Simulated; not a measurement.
Starting structure for the (100) surface of monoclinic HfO2 in its 1x1 cell (cut with top plane 2 O, bottom plane 2 O).

```xyz
24
Lattice="5.2120 0.0000 0.0000 0.0000 5.3525 0.0000 0.0000 0.0000 28.5000" Properties=species:S:1:pos:R:3 pbc="T T T"
O      0.8935     4.4835     9.5031
O      1.7125     1.8072     9.5031
Hf     0.2235     0.8765    10.5647
Hf     2.3825     3.5527    10.5647
O      3.8715     4.8384    11.4474
O      3.9465     2.1622    11.4474
O      1.2655     2.3240    11.9643
O      1.3405     5.0003    11.9643
Hf     2.8295     0.9335    12.8470
Hf     4.9885     3.6097    12.8470
O      3.4995     2.6790    13.9086
O      4.3185     0.0027    13.9086
O      0.8935     3.6172    14.5914
O      1.7125     0.9410    14.5914
Hf     0.2235     0.0102    15.6530
Hf     2.3825     2.6865    15.6530
O      3.8715     3.9721    16.5357
O      3.9465     1.2959    16.5357
O      1.2655     1.4578    17.0526
O      1.3405     4.1340    17.0526
Hf     2.8295     0.0672    17.9353
Hf     4.9885     2.7434    17.9353
O      3.4995     1.8127    18.9969
O      4.3185     4.4889    18.9969
```

All values below come from PBE (plane waves to 420 eV, PAW).

Model: 24-atom slab, Hf8O16, 9.5 Å thick at the start (thin: gaps and levels are the slab's own), 4x4x1 mesh, Fermi-Dirac 0.025 eV, dipole correction, all atoms relaxed; symmetry of the start imposed; no spin, no spin-orbit, no U.

### Question
Which atoms move most when this structure relaxes, how far, and what energy is gained?

### Answer
the energy falls by 1.82 eV. Moves over a fifth of the largest (Å, atoms counted from 1):

```
atom     Δx     Δy     Δz
----  -----  -----  -----
O1     0.08   0.14   0.08
O2    -0.08   0.14   0.08
O23    0.08  -0.14  -0.08
O24   -0.08  -0.14  -0.08
Hf3    0.16  -0.02   0.06
Hf4   -0.16  -0.02   0.06
Hf21   0.16   0.02  -0.06
Hf22  -0.16   0.02  -0.06
O7     0.00   0.03   0.11
O8     0.00   0.03   0.11
O17    0.00  -0.03  -0.11
O18    0.00  -0.03  -0.11
O5    -0.02  -0.02  -0.06
O6     0.02  -0.02  -0.06
O19   -0.02   0.02   0.06
O20    0.02   0.02   0.06
Hf9    0.06   0.00  -0.01
Hf10  -0.06   0.00  -0.01
Hf15   0.06   0.00   0.01
Hf16  -0.06   0.00   0.01
```

Path of the relaxation:

| step | E − E_final (eV) | largest force component (eV/Å) |
|---|---|---|
| 1 | 1.817 | 3.956 |
| 2 | 0.286 | 0.801 |
| 3 | 0.068 | 0.261 |
| 4 | 0.026 | 0.172 |
| 6 | 0.004 | 0.063 |
| 7 | 0.000 | 0.020 |
| 8 | 0.000 | 0.020 |
